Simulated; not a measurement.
SnSe2: response to strain

The parent structure is SnSe₂ in the CdI2 type structure (space group P-3m1, No. 164; a = 3.840 Å, c = 6.006 Å; layered, stacked along the Cartesian z axis). Axes: x lies along a and z along c of the hexagonal cell.

Strains are applied to the cell and any free atomic positions relax; under biaxial strain the out-of-plane vector relaxes too; under stress the whole cell relaxes.

Method: PBE-D3(BJ), no spin-orbit coupling.

Candidates:
(a) tensor shear ε_yz = +1.84 %
(b) biaxial strain −0.83 %, plane normal [001], relaxed out of plane
(c) uniaxial strain ε_zz = +0.94 %
(d) uniaxial stress, 0.5 GPa tension along z

Base values:

* **Smallest direct gap**: 0.82 eV

Problem. Order them by smallest direct gap, highest first.

Solution. (b) biaxial strain −0.83 %, plane normal [001], relaxed out of plane (1.03 eV), (d) uniaxial stress, 0.5 GPa tension along z (1.00 eV), (c) uniaxial strain ε_zz = +0.94 % (0.88 eV), (a) tensor shear ε_yz = +1.84 % (0.81 eV)

Beyond what the load breaks, stability against distortions was not tested.
